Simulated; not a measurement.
End structure of the (10-10) surface of MgB2 in its 1x1 cell (cut with top plane B, bottom plane B), outermost plane spacing 0.89 Å in the ideal cut:

```
CELL_PARAMETERS angstrom
      3.07641     0.00000     0.00000
      0.00000     3.52094     0.00000
      0.00000     0.00000    26.00000
ATOMIC_POSITIONS crystal
  B  0.00000 0.50000 0.32038
  Mg 0.50000 0.00000 0.33006
  B  0.00000 0.50000 0.38298
  B  0.50000 0.50000 0.41389
  Mg 0.00000 0.00000 0.44766
  B  0.50000 0.50000 0.48463
  B  0.00000 0.50000 0.51537
  Mg 0.50000 0.00000 0.55234
  B  0.00000 0.50000 0.58611
  B  0.50000 0.50000 0.61702
  Mg 0.00000 0.00000 0.66994
  B  0.50000 0.50000 0.67962
```

Slab: 12 atoms, B8Mg4, 9.8 Å thick at the start (thin: gaps and levels are the slab's own); k 12x11x1, smearing 0.1 eV, dipole-corrected; single point; on the structure that PBE left under its start's symmetry; no spin, no spin-orbit, no U.

Q: Estimate the work function of the top face that r2SCAN, at the PBE geometry returns for this input.

A: 5.51 eV

Q: Estimate the surface energy (mean of both faces) that r2SCAN, at the PBE geometry returns for this input.

A: 4.19 J/m²
